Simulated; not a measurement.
A 16-atom cell of (Cd,Hg)Te started in the zinc blende structure, site fractions Cd 0.125, Hg 0.875, short-range order -0.14 among the nearest mixed sites of the first mixed sublattice (0 is random, a negative value favours unlike neighbours), space group P1 at the end. The mixed sublattice has 8 sites.

The mixing enthalpy is taken against the end members in the zinc blende type, relaxed in the same cell and mesh.

Values marked by level come from PBE (plane waves to 420 eV, PAW); PBE with spin-orbit coupling (plane waves to 420 eV, PAW). Geometries and values that name no level are of the first. Values not marked SOC have no spin–orbit coupling. Its k-point mesh 4×4×4, Fermi–Dirac width 0.01 eV.

| cell | energy at zero smearing (eV) |
|---|---|
| CdTe | -121882.709 |
| HgTe | -166349.980 |
| CdHg7Te8 | -160791.548 |

Problem. Work out the mixing enthalpy per mixed site and the interaction parameter Ω of a regular solution.

Solution. With x = 7/8 of the second end member, ΔH = [-160791.548 − 1/8 × (-121882.709) − 7/8 × (-166349.980)] / 8 = 2.9 meV against the separate end members. Ω = ΔH / x(1 − x) = 27 meV.
